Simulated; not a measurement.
A computed series for AlN: pressure series

Base system: AlN in the rock salt structure (space group Fm-3m, No. 225; a = 4.071 Å; a model cell, its experimental status unchecked).

Cell and atoms are relaxed at each pressure.

All numbers come from plane-wave PAW DFT at the PBE level (unnamed code 420 eV), no spin-orbit coupling.

```tsv
P (GPa)	V (Å³/atom)
-2.00	8.499
-1.00	8.465
0.29	8.421
0.70	8.408
1.49	8.382
3.00	8.333
5.00	8.271
7.50	8.197
10.00	8.126
```

A third-order Birch–Murnaghan fit to these points gives V₀ = 8.43 Å³/atom, B₀ = 252 GPa and B₀′ = 4.0. At pressure 10 GPa the volume is 96.4 % of V₀.

Between the base and pressure 10 GPa the gap moves from 4.44 eV to 4.79 eV, a mean slope of 36 meV/GPa.

Load acts through the strain it causes; cell and atoms are relaxed under it. Whether these cells are dynamically stable was not tested. Competing high-pressure phases were not computed. The base started in P3_121 and relaxed to Fm-3m at this level. This is not the structure that AlN has at room temperature and ambient pressure.
